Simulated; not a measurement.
Take Ir in the fcc (Cu type) structure (space group Fm-3m, No. 225; relaxed with 0.1 eV smearing) as the base.

```yaml
crystal:
  lattice:
    - [0.00000, 1.93579, 1.93579]
    - [1.93579, 0.00000, 1.93579]
    - [1.93579, 1.93579, 0.00000]
  atoms:
    - { symbol: Ir, position: [0.00000, 0.00000, 0.00000] }
```

Cartesian axes are those of the cell as printed.

All numbers come from PBE (PAW, spin-orbit coupling left out).

Strains are applied to the cell and any free atomic positions relax; under biaxial strain the out-of-plane vector relaxes too.

One change was made to it. Results:

The energy rises by 58 meV/atom; the shortest interatomic distance shrinks by 0.114 bohr, from 5.173 bohr to 5.059 bohr.

Q: Name the change that was made.
A) uniaxial strain ε_zz = +3.14 %
B) uniaxial strain ε_zz = +3.58 %
C) biaxial strain −3.50 %, plane normal [110], relaxed out of plane
D) uniaxial strain ε_xx = −4.46 %

A: D, uniaxial strain ε_xx = −4.46 %. For comparison, the energy relative to the base in the other runs: uniaxial strain ε_zz = +3.58 % gives +31 meV/atom; uniaxial strain ε_zz = +3.14 % gives +24 meV/atom; biaxial strain −3.50 %, plane normal [110], relaxed out of plane gives +89 meV/atom.

No phonon test of stability was made. All final runs are without spin polarisation.
